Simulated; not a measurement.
**By hand: formation energy of BN (zinc blende, F-43m) from the elements**

We look at the formation energy of BN (zinc blende, F-43m) from the elements. Reaction: B (R-3m) + 1/2 N2 (gas) → BN (zinc blende). A negative value means that the right-hand side lies lower. The value is per atom of the solid.

BN (zinc blende, F-43m), 2 atoms in the cell. Conventional cell: a = 3.6241 Å, b = 3.6241 Å, c = 3.6241 Å, α = 90.00°, β = 90.00°, γ = 90.00°.

The program with PAW potentials; structures come from PBE relaxations, nuclei static, no net charge. The program runs with its PAW set soft_1. Other levels take these structures. The lattices are those relaxed with PBE, so at other levels the solids can be strained, which adds to the spread. A dispersion term (D3(BJ), or D4 for r2SCAN) was computed beside these levels and is taken off wherever the name lacks it.

Total energies of the cells in eV, at zero smearing width. They compare only within one column; the weights balance every element.

```csv
cell,atoms,weight,PBE,LDA
BN (zinc blende),2,+12,-542.28017,-526.45205
B (R-3m),12,−1,-1870.99274,-1797.21912
N2 (gas),2,−6,-768.03289,-747.15631
```

PBE: 12 × (-542.28017) − (-1870.99274) − 6 × (-768.03289) = -28.172 eV; dividing by 24 atoms gives -1.17 eV/atom.

LDA: 12 × (-526.45205) − (-1797.21912) − 6 × (-747.15631) = -37.268 eV; dividing by 24 atoms gives -1.55 eV/atom.

What follows from the PBE value: A formula unit of BN has 2 atoms, so it forms with -1.1738 × 2 = -2.348 eV, or -226.5 kJ/mol at 96.485 kJ/mol per eV.
